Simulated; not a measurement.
Start of a relaxation of a bare LiF wire along [100], square section, 8 atoms a period:

```xyz
8
Lattice="13.5000 0.0000 0.0000 0.0000 13.5000 0.0000 0.0000 0.0000 4.0700" Properties=species:S:1:pos:R:3 pbc="T T T"
Li     5.7325     5.7325     0.0000
F      5.7325     5.7325     2.0350
F      5.7325     7.7675     0.0000
Li     5.7325     7.7675     2.0350
F      7.7675     5.7325     0.0000
Li     7.7675     5.7325     2.0350
Li     7.7675     7.7675     0.0000
F      7.7675     7.7675     2.0350
```

Calculation: PBE (plane waves to 420 eV, PAW). Mesh 1×1×8. No spin polarisation. One-dimensional cell, images about 11 Å apart. An idealised model, cut from the bulk lattice. Fermi–Dirac width 0.02 eV. Atoms and the period are free.

Problem. What does it relax into, and how much energy is released?

Solution. The free energy falls by 0.608 eV a period.

```xyz
8
Lattice="13.5000 0.0000 0.0000 0.0000 13.5000 0.0000 0.0000 0.0000 3.6803" Properties=species:S:1:pos:R:3 pbc="T T T"
Li     5.8080     5.8080     0.0000
F      5.7091     5.7091     1.8401
F      5.7091     7.7909     0.0000
Li     5.8080     7.6920     1.8401
F      7.7909     5.7091     0.0000
Li     7.6920     5.8080     1.8401
Li     7.6920     7.6920     0.0000
F      7.7909     7.7909     1.8401
```
